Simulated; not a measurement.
Reference: MgIn₂O₄ (Fd-3m), PBEsol, rigid bands (plane waves, PAW, scalar-relativistic); geometry: cell and atoms relaxed with PBEsol.

Space group Fd-3m, origin choice 1 (No. 227); a = b = c = 8.9508 Å, α = β = γ = 90.00°

```json
[
 {"atom": "Mg", "site": "8a", "symmetry": "-43m", "x": "0.0000", "y": "0.0000", "z": "0.0000"},
 {"atom": "In", "site": "16d", "symmetry": ".-3m", "x": "0.6250", "y": "0.6250", "z": "0.6250"},
 {"atom": "O", "site": "32e", "symmetry": ".3m", "x": "0.3811", "y": "0.3811", "z": "0.3811"}
]
```
(The calculation used a cell of 14 atoms; values per cell refer to that cell. All three compounds are computed as ordered normal spinels, with In only on the octahedral sites. Real MgIn₂O₄ is largely an inverse spinel, with In on the tetrahedral sites and Mg and In mixed on the octahedral ones, so its values can differ.)

* **band gap**: 1.92 eV
* **electron conductivity mass**: 0.26 mₑ
* **Seebeck coefficient, n-type 1e19 cm⁻³**: -139 μV/K

Problem. Swap Mg for Zn, keeping the structure type. How do these values move?

Solution. ZnIn$_{2}$O$_{4}$ (Fd-3m): volume per atom 12.8 to 12.7 Å³; band gap falls (1.92 eV to 1.28 eV); electron conductivity mass falls (0.26 mₑ to 0.189 mₑ); Seebeck coefficient, n-type 1e19 cm⁻³ falls in size (-139 μV/K to -109 μV/K).

Problem. Swap Mg for Cd, keeping the structure type. How do these values move?

Solution. CdIn₂O₄ (Fd-3m): volume per atom 12.8 to 13.9 Å³; band gap falls (1.92 eV to 0.97 eV); electron conductivity mass falls (0.26 mₑ to 0.170 mₑ); Seebeck coefficient, n-type 1e19 cm⁻³ falls in size (-139 μV/K to -100 μV/K).

Moves up to 5 % count as about the same. Masses are for dilute carriers at 300 K, harmonic means over directions unless an axis is named. Seebeck coefficients are for the stated density at 300 K, with one relaxation time for all states and whether or not that doping can be reached. Spin-orbit coupling is left out.

Formula and space group known from diffraction (Crystallography Open Database), not checked to be the room-temperature form: CdIn2O4 (Fd-3m). Computed structure with no diffraction record at hand here (it may be known, metastable or hypothetical): MgIn2O4 (Fd-3m), ZnIn2O4 (Fd-3m).
